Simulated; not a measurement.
Migration of interstitial F, charge -1, in different hosts. Level of theory: PBE, PAW (plane waves to 420 eV).

Barriers are those of the lowest checked hop between equivalent sites, from the lowest site run (climbing-image NEB, static, fixed cells, no finite-size terms; on the finer meshes named, energies are single points at the band's geometries). One hop need not carry long-range diffusion, and untried routes could be lower. Saddle orders were checked for a part of the study's bands only and are not shown. Charge states are imposed.

| Host | Route | Hop (Å) | Neighbours at the saddle | Barrier (eV) | Cell |
|---|---|---|---|---|---|
| rock-salt LiF | F moves farthest | 1.63 | F at 2.16; 2 Li at 1.72, Li at 1.94, Li at 1.95 Å | ? | 64 sites, 2×2×2 shifted |
| rutile SnO2 | F moves farthest | 1.50 | O at 2.30, O at 2.33, 2 O at 2.45, 2 O at 2.59; Sn at 2.15, Sn at 2.47, Sn at 2.78 Å | 0.09 | 72 sites, 2×2×2 shifted |
| anatase TiO2 | F moves farthest | 1.59 | 2 O at 2.26, 2 O at 2.51; Ti at 1.93 Å | 0.33 | 108 sites, 2×2×2 shifted |
| theta Al2O3 | F moves farthest | 2.22 | Al at 1.95, Al at 1.96, 2 Al at 2.53; 2 O at 2.21, 2 O at 2.51 Å | 0.64 | 120 sites, 2×2×2 shifted |
| corundum | F moves farthest | 3.53 | 2 Al at 1.95, 2 Al at 1.97; 2 O at 2.06, O at 2.17, 2 O at 2.32 Å | 2.23 | 120 sites, 2×2×2 shifted along c |

Some entries are withheld; supply them.


- rock-salt LiF, Barrier (eV): 0.34
